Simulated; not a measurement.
# Response to strain in Be2C

Start from Be₂C (space group Fm-3m, No. 225).

```yaml
crystal:
  lattice:
    - [0.00000, 2.15532, 2.15532]
    - [2.15532, 0.00000, 2.15532]
    - [2.15532, 2.15532, 0.00000]
  atoms:
    - { symbol: Be, position: [0.25000, 0.25000, 0.25000] }
    - { symbol: Be, position: [0.75000, 0.75000, 0.75000] }
    - { symbol: C, position: [0.00000, 0.00000, 0.00000] }
```

Cartesian axes are those of the cell as printed.

Strains are applied to the cell and any free atomic positions relax; under biaxial strain the out-of-plane vector relaxes too.

Calculations: PBEsol, no spin-orbit coupling.

Notes on the quantities. energy relative to the base: free energy F.

| biaxial strain, plane normal [111], relaxed out of plane (%) | energy relative to the base (meV/atom) |
|---|---|
| 0 | 0.0 |
| 0.42 | 0.4 |
| 0.83 | 1.5 |
| 1.25 | 3.4 |
| 1.67 | ? |
| 2.08 | 9.1 |
| 2.5 | 13.1 |

### Question
Fit ΔE = Aε² + Bε³ (ε in %) to the rows shown and predict the withheld row.

### Answer
Least squares on the printed values gives A = 2.21 and B = -0.048 meV/atom (largest residual 0.0 meV/atom); this predicts 5.9 meV/atom, and the run gives 6.0 meV/atom, in agreement.

Stability against distortions was not tested.
